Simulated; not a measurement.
A bare Li wire along [110], 15 atoms a period, stretched and compressed along its axis from its relaxed period of 3.237 Å, atoms relaxed at each length.

Method: PBE (plane waves to 420 eV, PAW). Mesh 1×1×14. No spin polarisation. One-dimensional cell, images about 11 Å apart. An idealised model, cut from the bulk lattice. Only distortions within the start's symmetry and period were free. Buckling under compression is shut out by symmetry and the short period. Energies are free energies at a Fermi–Dirac width of 0.05 eV, from the unstrained cell.

```tsv
strain (%)	energy (meV a period)	axial force (nN)
-3.0	+19	-0.70
-1.5	+6	-0.43
0.0	0	+0.02
+1.5	+7	+0.42
+3.0	+19	+0.50
+6.0	+48	+0.46
```

The slope of the force at zero strain is 28 nN.
